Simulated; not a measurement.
Band offset of Si/ZnS (110) on Si by the potential line-up, from a (110) superlattice of 14 layers of Si and 4 of ZnS (both in the zinc blende type), in-plane lattice that of Si; the cell holds Si28Zn4S4. Offsets are the edge of ZnS less that of Si.

Levels used, each named beside its values: PBE (plane waves to 420 eV, PAW); HSE06 (plane waves to 420 eV, PAW). Geometries and values that name no level are of the first. No spin–orbit coupling; PBE gaps are too small against experiment. Its k-point mesh 6×5×1, Fermi–Dirac width 0.01 eV. HSE06 ran on meshes of its own (5×4×5); its edges and gaps are taken over the mesh and over extra points off it, mostly where PBE has its edges.

| quantity (eV) | Si | ZnS |
|---|---|---|
| valence edge over the bulk's mean potential (HSE06) | 4.333 | 1.431 |
| conduction edge over the same (HSE06) | 5.494 | 4.603 |

In the superlattice the mean electrostatic potential energy in ZnS lies +1.159 eV against that in Si (PBE).

Work out the offsets and the type of alignment.

Valence: 1.431 − (4.333) + (+1.159) = -1.74 eV. Conduction: 4.603 − (5.494) + (+1.159) = +0.27 eV. The junction is type I (straddling).
